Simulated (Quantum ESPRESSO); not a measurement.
A self-consistent single point of the (001) slab of Y (cut from a parent of space group no. 194; 4 atoms in the cell) with Quantum ESPRESSO.

Computed with PBE, PseudoDojo standard norm-conserving (PBE) pseudopotentials (plane waves; Quantum ESPRESSO).

The change in words: lattice scaled in the plane by 0.98. Reference geometry:
```
CELL_PARAMETERS angstrom
      3.63752     0.00000     0.00000
     -1.81876     3.15018     0.00000
      0.00000     0.00000    24.73850
ATOMIC_POSITIONS crystal
  Y  0.00000 0.00000 0.67662
  Y  0.00000 0.00000 0.44113
  Y  0.33333 0.66667 0.32338
  Y  0.66667 0.33333 0.55887
```

Reference input (self-consistent single point, DFT, PBE, plane waves, PseudoDojo standard norm-conserving (PBE) pseudopotentials): ecutwfc = 75 Ry; occupations = smearing; smearing = gaussian; degauss = 0.0147 Ry; mixing_mode = local-TF; potentials = {Y: Y.upf}; K_POINTS = automatic 10 10 1 0 0 0; conv_thr = 1e-09 Ry; mixing_beta = 0.2. This run's input differs from it in these lines:

```diff
@@ -10,3 +10,3 @@
     ibrav = 0
-    celldm(1) = 6.8739107633
+    celldm(1) = 6.7364324765
     nat = 4
@@ -35,3 +35,3 @@
   -0.5000000000     0.8660254038     0.0000000000
-   0.0000000000     0.0000000000     6.8009305538
+   0.0000000000     0.0000000000     6.9397251286
```

Output (repeated stretches shortened):

```
     Self-consistent Calculation

     iteration #  1     ecut=    75.00 Ry     beta= 0.20

     total energy              =    -326.35765389 Ry
     estimated scf accuracy    <       1.79230595 Ry

     iteration #  2     ecut=    75.00 Ry     beta= 0.20

     total energy              =    -326.18979307 Ry
     estimated scf accuracy    <       1.40605507 Ry

     iteration #  3     ecut=    75.00 Ry     beta= 0.20

     total energy              =    -326.27410894 Ry
     estimated scf accuracy    <       0.21525276 Ry

   [... 28 blocks of this kind left out ...]

     iteration # 32     ecut=    75.00 Ry     beta= 0.20

     total energy              =    -326.28653425 Ry
     estimated scf accuracy    <          3.3E-09 Ry

     iteration # 33     ecut=    75.00 Ry     beta= 0.20
     End of self-consistent calculation

     the Fermi energy is     2.9918 ev

!    total energy              =    -326.28653426 Ry
     estimated scf accuracy    <          6.6E-10 Ry
     smearing contrib. (-TS)   =      -0.01278902 Ry
     internal energy E=F+TS    =    -326.27374524 Ry

     convergence has been achieved in  33 iterations

     Forces acting on atoms (cartesian axes, Ry/au):

     atom    1 type  1   force =     0.00000000    0.00000000   -0.00714425
     atom    2 type  1   force =     0.00000000    0.00000000   -0.00781682
     atom    3 type  1   force =     0.00000000    0.00000000    0.00604565
     atom    4 type  1   force =     0.00000000    0.00000000    0.00891542

     Total force =     0.015106     Total SCF correction =     0.000090

          total   stress  (Ry/bohr**3)                   (kbar)     P=       -2.10
  -0.00000418   0.00000000   0.00000000           -0.62        0.00        0.00
   0.00000000  -0.00000418   0.00000000            0.00       -0.62        0.00
   0.00000000   0.00000000  -0.00003440            0.00        0.00       -5.06

   JOB DONE.
```

The run converged in 33 iterations. Against the reference run the free energy drops by 9.1 meV/atom and the largest force goes from 0.256 to 0.229 eV/Å.

The starting cell was generated: these elements placed on a structure prototype, without a prior relaxation; it need not be a known phase or ordering of this composition. The slab is cut from that crystal, and its faces are unrelaxed. Its lattice was rescaled in the plane by a random factor within 2.5 % of one. For this run, on top of that: lattice scaled in the plane by 0.98. The two faces of this cut differ, and no dipole correction was used.

Cost on one core of a shared machine: roughly 7 min.
